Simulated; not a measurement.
Terminations of the (111) surface of fcc Cu, measured from the surface 'clean 1x1'. Atoms come from or go to: Ag: fcc Ag, Al: fcc Al, Au: fcc Au, Cu: fcc Cu, Ga: alpha gallium, Ge: germanium, Mn: fcc-type Mn, layered antiferromagnet, Os: hcp Os, Pb: fcc Pb, Pd: fcc Pd, Pt: fcc Pt. ΔE is the energy of forming the row's surface from that one (negative: more stable at these reservoirs); the vacuum level's shift is aligned on the shared bottom. No zero-point or thermal terms. These are constructed structures in small cells; real faces may alloy, dewet or reconstruct in larger ones, and not all known structures of the face are among them. Slabs of about 11 Å, Fermi-Dirac smearing of 0.1 eV. Bottom of the slabs: a bare face, its two planes held. Relaxed from the named starts with such symmetry as they have, on meshes of like density; energies extrapolated to zero smearing; spin only where a row says so; no spin-orbit coupling, no U. Brackets mark spin-polarised runs, whose order is one that fits the cell. A dash marks a value that is undefined for that row (no clear gap, or no work function of a gapped slab) or was not read reliably on its mesh.

These are PBE (plane waves to 420 eV, PAW) values and carry that method's errors.

```json
[
 {"surface": "a pseudomorphic layer of Au in the other hollow", "atoms added per 1x1": "+1 Au", "ΔE per 1x1 (eV)": "…", "shift of the vacuum level (eV)": "0.19", "work function (eV)": "5.00"},
 {"surface": "a layer of Mn in place of the third plane [spin, 2.6 μB a cell]", "atoms added per 1x1": "-1 Cu, +1 Mn", "ΔE per 1x1 (eV)": "…", "shift of the vacuum level (eV)": "-0.04", "work function (eV)": "4.74"},
 {"surface": "(√3x√3)R30° surface alloy, Ga on one Cu site of the top plane", "atoms added per 1x1": "-0.333 Cu, +0.333 Ga", "ΔE per 1x1 (eV)": "-0.30", "shift of the vacuum level (eV)": "-0.13", "work function (eV)": "4.66"},
 {"surface": "(√3x√3)R30° surface alloy, Pt on one Cu site of the top plane", "atoms added per 1x1": "-0.333 Cu, +0.333 Pt", "ΔE per 1x1 (eV)": "-0.21", "shift of the vacuum level (eV)": "0.28", "work function (eV)": "5.07"},
 {"surface": "a pseudomorphic layer of Ge in the other hollow", "atoms added per 1x1": "+1 Ge", "ΔE per 1x1 (eV)": "0.30", "shift of the vacuum level (eV)": "-0.86", "work function (eV)": "3.94"},
 {"surface": "p(2x2) layer of Pb, one a cell, on the site that continues the host's stacking", "atoms added per 1x1": "+0.25 Pb", "ΔE per 1x1 (eV)": "…", "shift of the vacuum level (eV)": "-0.98", "work function (eV)": "3.81"},
 {"surface": "a layer of Ag in place of the third plane", "atoms added per 1x1": "+1 Ag, -1 Cu", "ΔE per 1x1 (eV)": "0.64", "shift of the vacuum level (eV)": "0.04", "work function (eV)": "4.84"},
 {"surface": "a layer of Os in place of the second plane", "atoms added per 1x1": "-1 Cu, +1 Os", "ΔE per 1x1 (eV)": "1.00", "shift of the vacuum level (eV)": "0.57", "work function (eV)": "5.34"},
 {"surface": "(√3x√3)R30° surface alloy, Al on one Cu site of the top plane", "atoms added per 1x1": "+0.333 Al, -0.333 Cu", "ΔE per 1x1 (eV)": "-0.32", "shift of the vacuum level (eV)": "-0.07", "work function (eV)": "4.72"},
 {"surface": "a layer of Ga in place of the second plane", "atoms added per 1x1": "-1 Cu, +1 Ga", "ΔE per 1x1 (eV)": "0.20", "shift of the vacuum level (eV)": "0.22", "work function (eV)": "5.01"},
 {"surface": "a layer of Pd in place of the third plane", "atoms added per 1x1": "-1 Cu, +1 Pd", "ΔE per 1x1 (eV)": "…", "shift of the vacuum level (eV)": "0.02", "work function (eV)": "4.82"},
 {"surface": "a pseudomorphic layer of Mn in the other hollow [spin, 3.2 μB a cell]", "atoms added per 1x1": "+1 Mn", "ΔE per 1x1 (eV)": "…", "shift of the vacuum level (eV)": "-0.41", "work function (eV)": "4.38"}
]
```

Some entries are withheld; supply them.


- a pseudomorphic layer of Au in the other hollow, ΔE per 1x1 (eV): 0.21
- a layer of Mn in place of the third plane [spin, 2.6 μB a cell], ΔE per 1x1 (eV): 0.46
- p(2x2) layer of Pb, one a cell, on the site that continues the host's stacking, ΔE per 1x1 (eV): -0.08
- a layer of Pd in place of the third plane, ΔE per 1x1 (eV): 0.01
- a pseudomorphic layer of Mn in the other hollow [spin, 3.2 μB a cell], ΔE per 1x1 (eV): 0.76
